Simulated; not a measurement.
KNbO3: Re on a Nb site, symmetric start

The parent structure is a 20-atom supercell of KNbO₃ in the cubic perovskite structure (space group Pm-3m, No. 221; a = 3.986 Å) at its relaxed geometry.

It is then changed as follows: one Nb atom is replaced by Re, atoms relaxed at fixed cell.

All numbers come from an electronic-structure code, PBEsol, PAW, cutoff 420 eV, without spin-orbit coupling. Settings: 4×4×4 k-points, 0.01 eV Fermi–Dirac smearing.

| quantity | base | changed | shift |
|---|---|---|---|
| pressure | 0.0 GPa | -3.7 GPa | -3.7 GPa |
| gap of the supercell | 1.53 eV | zero | – |
| total moment of the cell | – | 0.1 μB | – |

Other magnetic orders, which the real material may have, were not ruled out. In so small a cell the defect repeats every few ångströms: this is an ordered compound, not a dilute defect. The mesh was chosen for an insulator and is coarse for the gapless case. The defect started on the symmetric site and kept its symmetry, so it may sit on a saddle. Seeded moments were not kept for Re on a Nb site. No Hubbard U is applied, and correlation can decide whether such a compound is a metal. Many cubic perovskites are stable only at high temperature; tilts and polar distortions were not tested. The defect cell is spin-polarised and ends with 0.1 μB. This is not the structure that KNbO3 has at room temperature and ambient pressure.
